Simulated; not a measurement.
**A computed series for BN: response to strain**

Consider BN in the zinc blende structure (space group F-43m, No. 216; a = 3.5805 Å).

Strains are applied to the cell and any free atomic positions relax.

Calculations: LDA (PAW; 420 eV plane waves; spin-orbit coupling left out).

Notes on the quantities. hole mass: degenerate bands, along [100].

```tsv
case	band gap	pressure	hole mass	shortest interatomic distance
base	4.39 eV	-0.01 GPa	0.52 mₑ (at Γ)	1.550 Å
isotropic strain −3.00 %	4.50 eV	43.35 GPa	0.49, 0.49, 0.57 mₑ (at Γ)	1.504 Å
isotropic strain −2.50 %	4.48 eV	35.05 GPa	0.49, 0.49, 0.57 mₑ (at Γ)	1.512 Å
isotropic strain −2.00 %	4.46 eV	27.20 GPa	0.50, 0.50, 0.56 mₑ (at Γ)	1.519 Å
isotropic strain +0.50 %	4.38 eV	-5.86 GPa	0.52 mₑ (at Γ)	1.558 Å
isotropic strain +1.00 %	4.36 eV	-11.37 GPa	0.52 mₑ (at Γ)	1.566 Å
isotropic strain +1.50 %	4.34 eV	-16.56 GPa	0.52 mₑ (at Γ)	1.574 Å
isotropic strain +2.00 %	___	___	___	1.581 Å
isotropic strain +2.50 %	4.30 eV	-26.01 GPa	0.50, 0.54, 0.54 mₑ (at Γ)	1.589 Å
isotropic strain +3.00 %	4.29 eV	-30.30 GPa	0.50, 0.54, 0.54 mₑ (at Γ)	1.597 Å
```

Fill in the withheld entries from the trend.


- isotropic strain +2.00 %, band gap: 4.32 eV
- isotropic strain +2.00 %, pressure: -21.43 GPa
- isotropic strain +2.00 %, hole mass: 0.51, 0.53, 0.53 mₑ (at Γ)

Effective masses come from finite differences of ±0.01 Å⁻¹. Gaps are Kohn–Sham eigenvalue differences; semilocal functionals usually give less than the measured gap. Whether these cells are dynamically stable was not tested.
